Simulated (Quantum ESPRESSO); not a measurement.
One base run on PbSe (Fm-3m, 2 atoms in the cell) and variants with one or two settings moved

```yaml
crystal:
  lattice:
    - [0.00000, 3.06270, 3.06270]
    - [3.06270, 0.00000, 3.06270]
    - [3.06270, 3.06270, 0.00000]
  atoms:
    - { symbol: Pb, position: [0.00000, 0.00000, 0.00000] }
    - { symbol: Se, position: [0.50000, 0.50000, 0.50000] }
```

Base run A: PBE, PSlibrary ultrasoft (PBE) pseudopotentials (Quantum ESPRESSO), self-consistent single point.

Its settings: ecutwfc = 55 Ry; ecutrho = 330 Ry; occupations = smearing; smearing = gauss; degauss = 0.000734986 Ry; potentials = {Pb: Pb.pbe-dn-rrkjus_psl.1.0.0.UPF, Se: Se.pbe-n-rrkjus_psl.1.0.0.UPF}; K_POINTS = automatic 6 6 6 0 0 0; conv_thr = 1e-09 Ry; mixing_beta = 0.7.

The starting cell comes from a database of computed structures (which also holds hypothetical and non-ambient phases and stackings), without a prior relaxation at this level. Its lattice was rescaled by a random factor within 2.5 % of one. Spin-orbit coupling is off.

ΔF is the free energy per atom less that of run A. A dash stands where there is no value to compare (another energy zero or no entropy term, no result, no spin, no clean gap, or a mesh too coarse for one). Absolute energies have different zeros for different potentials, functionals, Hubbard and dispersion terms and are not compared across them.

Run A gave: pressure (GPa) 1.68; k-points 16; valence electrons 20.

Runs:
- B: 2 x 1 x 1 supercell, mesh divided to match; K_POINTS: automatic 6 6 6 0 0 0 → automatic 3 6 6 0 0 0
- C: nosym: default → true
- D: occupations: smearing → tetrahedra_opt; smearing: gauss → default; degauss: 0.000734986 Ry → default
- E: nbnd: default → 18
- F: ecutwfc: 55 Ry → 90 Ry; ecutrho: 330 Ry → default; pseudopotentials: {Pb: Pb.pbe-dn-rrkjus_psl.1.0.0.UPF, Se: Se.pbe-n-rrkjus_psl.1.0.0.UPF} → {Pb: Pb.upf, Se: Se.upf} (PseudoDojo fully relativistic norm-conserving, PBE)
- G: input_dft: default → pbesol [PBEsol]
- H: lattice scaled by 1.03; ecutwfc: 55 Ry → 33 Ry; ecutrho: 330 Ry → 198 Ry (this cutoff is far too low for these potentials, and most of the change in energy and pressure comes from it, not from the stretched lattice)
- I: startingwfc: default → random
- J: input_dft: default → vdw-df [vdW-DF]
- K: nosym: default → true; noinv: default → true

Task: What does run F change against A?

Result: The pressure goes from 1.68 to 2.10 GPa and the gap on the mesh goes from 0.298 to 0.255 eV.

```tsv
run	ΔF (meV/atom)	pressure (GPa)	k-points	valence electrons
A	0.00	1.68	16	20
B	0.00	1.68	16	40
C	0.00	1.68	112	20
D	0.00	1.68	16	20
E	0.00	1.67	16	20
F	–	2.10	16	30
G	–	-1.01	16	20
H	1332.1	-50.64	16	20
I	0.00	1.67	16	20
J	–	4.42	16	20
K	0.00	1.68	216	20
```
